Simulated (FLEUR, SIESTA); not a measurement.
A FLEUR input for a self-consistent single point of CdSiP₂ (I-42d, 8 atoms in the cell) (DFT, LDA (Perdew-Zunger), all-electron FLAPW (FLEUR), scalar-relativistic valence):

Input of the input generator:

```
CdSiP2 FLAPW
&input film=f /
-5.2014617094 5.2014617094 10.2504867712
5.2014617094 -5.2014617094 10.2504867712
5.2014617094 5.2014617094 -10.2504867712
1.0
1.0 1.0 1.0

8
48 0.7500000000 0.2500000000 0.5000000000
48 -0.0000000000 0.0000000000 -0.0000000000
14 0.2500000000 0.7500000000 0.5000000000
14 0.5000000000 0.5000000000 -0.0000000000
15 0.1324000000 0.1250000000 0.5074000000
15 0.6176000000 0.6250000000 0.4926000000
15 0.3750000000 0.8676000000 0.9926000000
15 0.8750000000 0.3824000000 0.0074000000

&comp jspins=1 /
&exco xctyp='pz' /
&kpt div1=5 div2=5 div3=5 /
&end /
```

```xml
<?xml version="1.0" encoding="UTF-8" standalone="no"?>
<fleurInput fleurInputVersion="0.39">
   <comment>
      CdSiP2 FLAPW                                                                                        
   </comment>
   <calculationSetup>
      <cutoffs Kmax="3.9" Gmax="15.6" GmaxXC="15.6" numbands="0"/>
      <scfLoop itmax="100" minDistance="0.00001" maxIterBroyd="15" imix="Anderson" alpha="0.05" precondParam="0.0" spinf="2.0"/>
      <coreElectrons ctail="T" frcor="F" kcrel="0" coretail_lmax="0"/>
      <xcFunctional name="pz" relativisticCorrections="F"/>
      <magnetism jspins="1"/>
      <soc l_soc="F" theta="0.0" phi="0.0" spav="F"/>
      <expertModes spex="0" secvar="F"/>
      <geometryOptimization l_f="T" forcealpha="1.0" forcemix="BFGS" epsdisp="0.00001" epsforce="0.00001"/>
      <ldaU l_linMix="F" mixParam="0.05" spinf="1.0"/>
   </calculationSetup>
   <cell>
      <bzIntegration valenceElectrons="64.0" mode="gauss" fermiSmearingEnergy="0.00499791">
         <kPointListSelection listName="default-1"/>
         <!-- k-points included here -->
         <xi:include xmlns:xi="http://www.w3.org/2001/XInclude" href="kpts.xml"> </xi:include>
      </bzIntegration>
      <!-- symmetry operations included here -->
      <xi:include xmlns:xi="http://www.w3.org/2001/XInclude" href="sym.xml"> </xi:include>
      <bulkLattice scale="1.0">
         <bravaisMatrix>
            <row-1>   -5.2014617094000002     5.2014617094000002    10.2504867712000003</row-1>
            <row-2>    5.2014617094000002    -5.2014617094000002    10.2504867712000003</row-2>
            <row-3>    5.2014617094000002     5.2014617094000002   -10.2504867712000003</row-3>
         </bravaisMatrix>
      </bulkLattice>
   </cell>
   <atomSpecies>
      <species name="Cadmium (Cd)" element="Cd" atomicNumber="48">
         <mtSphere radius="2.11" gridPoints="745" logIncrement="0.017"/>
         <atomicCutoffs lmax="8" lnonsphr="6"/>
         <electronConfig flipSpins="F">
            <coreConfig>(1s1/2) (2s1/2) (2p1/2) (2p3/2) (3s1/2) (3p1/2) (3p3/2) (4s1/2) (3d3/2) (3d5/2)</coreConfig>
            <valenceConfig>(4p1/2) (4p3/2) (5s1/2) (4d3/2) (4d5/2)</valenceConfig>
         </electronConfig>
         <energyParameters s="5" p="5" d="4" f="4"/>
         <lo type="SCLO" l="1" n="4" eDeriv="0"/>
         <lo type="HELO" l="2" n="5" eDeriv="0"/>
      </species>
      <species name="Silicon (Si)" element="Si" atomicNumber="14">
         <mtSphere radius="2.03" gridPoints="715" logIncrement="0.016"/>
         <atomicCutoffs lmax="8" lnonsphr="6"/>
         <electronConfig flipSpins="F">
            <coreConfig>(1s1/2) (2s1/2) (2p1/2) (2p3/2)</coreConfig>
            <valenceConfig>(3s1/2) (3p1/2) (3p3/2)</valenceConfig>
            <stateOccupation state="(3p1/2)" spinUp="0.3333333333333" spinDown="0.3333333333333"/>
            <stateOccupation state="(3p3/2)" spinUp="0.6666666666667" spinDown="0.6666666666667"/>
         </electronConfig>
         <energyParameters s="3" p="3" d="3" f="4"/>
      </species>
      <species name="Phosphorous (P)" element="P" atomicNumber="15">
         <mtSphere radius="2.03" gridPoints="715" logIncrement="0.016"/>
         <atomicCutoffs lmax="8" lnonsphr="6"/>
         <electronConfig flipSpins="F">
            <coreConfig>(1s1/2) (2s1/2) (2p1/2) (2p3/2)</coreConfig>
            <valenceConfig>(3s1/2) (3p1/2) (3p3/2)</valenceConfig>
            <stateOccupation state="(3p1/2)" spinUp="0.5" spinDown="0.5"/>
            <stateOccupation state="(3p3/2)" spinUp="1.0" spinDown="1.0"/>
         </electronConfig>
         <energyParameters s="3" p="3" d="3" f="4"/>
      </species>
   </atomSpecies>
   <atomGroups>
      <atomGroup species="Cadmium (Cd)">
         <relPos label="                   1">-1.000/4.000 1.000/4.000 1.000/2.000</relPos>
         <relPos label="                   2">.0000000000 .0000000000 .0000000000</relPos>
         <force calculate="T" relaxXYZ="TTT"/>
      </atomGroup>
      <atomGroup species="Silicon (Si)">
         <relPos label="                   3">1.000/4.000 -1.000/4.000 1.000/2.000</relPos>
         <relPos label="                   4">1.000/2.000 1.000/2.000 .0000000000</relPos>
         <force calculate="T" relaxXYZ="TTT"/>
      </atomGroup>
      <atomGroup species="Phosphorous (P)">
         <relPos label="                   5">.1324000000 1.000/8.000 -.4926000000</relPos>
         <relPos label="                   6">-.3824000000 -3.000/8.000 .4926000000</relPos>
         <relPos label="                   7">3.000/8.000 -.1324000000 -.0074000000</relPos>
         <relPos label="                   8">-1.000/8.000 .3824000000 .0074000000</relPos>
         <force calculate="T" relaxXYZ="TTT"/>
      </atomGroup>
   </atomGroups>
   <output dos="F" band="F" slice="F">
      <checks vchk="F" cdinf="F"/>
      <bandDOS minEnergy="-.5*Htr" maxEnergy="0.5*Htr" sigma="0.015" storeEVData="T"/>
      <vacuumDOS vacdos="F" integ="F" star="F" nstars="0" locx1="0.0" locy1="0.0" locx2="0.0" locy2="0.0" nstm="0" tworkf="0.0"/>
      <unfoldingBand unfoldBand="F" supercellX="1" supercellY="1" supercellZ="1"/>
      <plotting iplot="0" polar="F">
         <plot TwoD="T" vec1="  1.0  0.0  0.0" vec2="  0.0  1.0  0.0" vec3="  0.0  0.0  1.0" zero="  0.0  0.0  0.0" file="plot"/>
      </plotting>
      <chargeDensitySlicing numkpt="0" minEigenval="0.0" maxEigenval="0.0" nnne="0" pallst="F"/>
      <specialOutput eonly="F"/>
      <magneticCircularDichroism mcd="F" energyLo="-10.0" energyUp="0.0"/>
   </output>
  <!-- We include the file relax.xml here to enable relaxations (see documentation) -->
  <xi:include xmlns:xi="http://www.w3.org/2001/XInclude" href="relax.xml"> <xi:fallback/> </xi:include>
</fleurInput>
```

### Question
Write the same calculation as an input for SIESTA.

### Answer
This is the input that was run; spellings and numerical settings could be chosen otherwise.

```
# files in the folder: Cd.psml Si.psml P.psml (PseudoDojo LDA standard)
SystemName  CdSiP2
SystemLabel cdsip2

NumberOfAtoms                8
NumberOfSpecies              3
%block ChemicalSpeciesLabel
  1 48 Cd
  2 14 Si
  3 15 P
%endblock ChemicalSpeciesLabel
LatticeConstant              1.0 Ang
%block LatticeVectors
    -2.752495000    2.752495000    5.424324000
     2.752495000   -2.752495000    5.424324000
     2.752495000    2.752495000   -5.424324000
%endblock LatticeVectors
AtomicCoordinatesFormat      Ang
%block AtomicCoordinatesAndAtomicSpecies
    -0.000000000    2.752495000    2.712162000  1
     0.000000000    0.000000000    0.000000000  1
     2.752495000    0.000000000    2.712162000  2
     0.000000000    0.000000000    5.424324000  2
     1.376247500    1.416984426   -1.356081000  3
     1.376247500    1.335510574    4.068243000  3
     4.088005574    1.376247500    1.356081000  3
    -1.335510574    1.376247500    6.780405000  3
%endblock AtomicCoordinatesAndAtomicSpecies

XC.functional                LDA
XC.authors                   PW92
PAO.BasisSize                DZP
PAO.EnergyShift              0.01 Ry
MeshCutoff                   400 Ry
%block kgrid.MonkhorstPack
    5   0   0  0.0
    0   5   0  0.0
    0   0   5  0.0
%endblock kgrid.MonkhorstPack
OccupationFunction           MP
OccupationMPOrder            0
ElectronicTemperature        136.0 meV

MaxSCFIterations             150
SCF.Mixer.Method             Pulay
SCF.Mixer.Weight             0.25
SCF.Mixer.History            8
SCF.DM.Tolerance             1.0E-04
Diag.ParallelOverK           true
WriteForces                  true
Charge.Mulliken              end
```

Basis, cutoffs, solver keys and any potentials are the target program's own. This input uses DFT, LDA PW92, numerical atomic orbitals DZP, PseudoDojo LDA standard norm-conserving potentials (rewritten from UPF to PSML). LDA parametrisations can differ slightly between programs.

The starting cell was generated: these elements placed on a structure prototype, without a prior relaxation; it need not be a known phase or ordering of this composition. Its lattice was rescaled by a random factor within 2.5 % of one.
